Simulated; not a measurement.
TiSi2: biaxial strain −3.74 %, plane normal [001], relaxed out of plane

The parent structure is TiSi₂ (space group Cmcm, No. 63; a = 3.5271 Å, b = 13.5234 Å, c = 3.5656 Å). Axes: x, y, z lie along a, b, c of the conventional cell.

Now apply this change: biaxial strain −3.74 %, plane normal [001], relaxed out of plane (Cartesian); in-plane vectors clamped, the third vector and the atoms free.

Method: r2SCAN (PAW, no spin-orbit coupling), earlier PAW set. Settings: 14×14×13 k-points, 0.05 eV Fermi–Dirac smearing.

The volume per atom drops by 0.785 Å³ (14.17 Å³ → 13.39 Å³) and the shortest interatomic distance goes up by 0.004 Å, from 2.380 Å to 2.384 Å. The pressure (mean of the normal stresses, compression positive) goes from zero to 7.7 GPa and the band gap is still zero. The out-of-plane strain is +1.94 % (rough) and the mean in-plane stress (compression positive) amounts to +11.6 GPa (rough).

Without a gap, meshes like the base's 14×14×13 leave anisotropic stresses uncertain by several tenths of a GPa, and small strain energies with them. Whether these cells are dynamically stable was not tested. The final runs are not spin-polarised.
